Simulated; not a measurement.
A set of cells, compared by their band gap.

Cell A: Si(GeN2)2 (spinel, Fd-3m), 14 atoms in the cell; this is a cell whose start was taken from, or built on, an entry of a structure database, and that this text hasn't matched to a measured one, k-point mesh 8×8×8 on the run's own vectors.
```xyz
14
Lattice="0.0000 4.0698 4.0698 4.0698 0.0000 4.0698 4.0698 4.0698 0.0000" Properties=species:S:1:pos:R:3 pbc="T T T"
Ge     5.0873     5.0873     5.0873
Ge     3.0524     5.0873     3.0524
Ge     5.0873     3.0524     3.0524
Ge     3.0524     3.0524     5.0873
Si     0.0000     0.0000     0.0000
Si     2.0349     2.0349     2.0349
N      5.0592     5.0592     3.0805
N      7.0941     7.0941     7.0941
N      5.0592     3.0805     5.0592
N      7.0941     5.1154     5.1154
N      3.0805     5.0592     5.0592
N      5.1154     7.0941     5.1154
N      3.0805     3.0805     3.0805
N      5.1154     5.1154     7.0941
```

Cell B: Si2GeN4 (spinel, Fd-3m), 14 atoms in the cell; this is a cell whose start was taken from, or built on, an entry of a structure database, and that this text hasn't matched to a measured one, k-point mesh 8×8×8 on the run's own vectors.
```
GeN4Si2
1.0
    0.00000     3.97709     3.97709
    3.97709     0.00000     3.97709
    3.97709     3.97709     0.00000
Si Ge N
4 2 8
Direct
  0.12500   0.12500   0.12500
  0.12500   0.62500   0.12500
  0.62500   0.12500   0.12500
  0.12500   0.12500   0.62500
  0.50000   0.50000   0.50000
  0.75000   0.75000   0.75000
  0.88676   0.88676   0.33971
  0.36324   0.36324   0.36324
  0.88676   0.33971   0.88676
  0.91029   0.36324   0.36324
  0.33971   0.88676   0.88676
  0.36324   0.91029   0.36324
  0.88676   0.88676   0.88676
  0.36324   0.36324   0.91029
```

All numbers come from an electronic-structure code, plane waves with PAW, the program's default PAW set, cutoff 420 eV, 500 eV for r2SCAN. The structures are at rest with PBE; other levels are single points on them. Neutral cells; Fermi-Dirac smearing of at most 0.05 eV in the solids, energies taken to zero width. The lattices are those relaxed with PBE, so at other levels the solids can be strained, which adds to the spread. The structures are the rest points that the relaxations reached, not proven lowest. The runs are scalar-relativistic, without spin-orbit coupling. A dispersion term ran beside these levels; it doesn't touch the electrons. Gaps are highest filled to lowest empty Kohn-Sham level on the run's k-point mesh, states of defects and surfaces included; edges off the mesh make the true gap smaller, and under 0.08 eV counts as none; a gap is called direct where the least direct separation is within 0.02 eV of it.

**Question.** What does r2SCAN give for the band gap of each cell (eV)?

**Answer.** 
```
system           r2SCAN
------  ---------------
A         2.11 (direct)
B       3.55 (indirect)
```

With r2SCAN the value of B exceeds that of A by 1.44 eV.

**Question.** Does the picture change with the functional?

**Answer.** 
```json
[
 {"cell": "A", "PBE": "1.66 (direct)"},
 {"cell": "B", "PBE": "3.02 (indirect)"}
]
```

With PBE the value of B exceeds that of A by 1.36 eV.
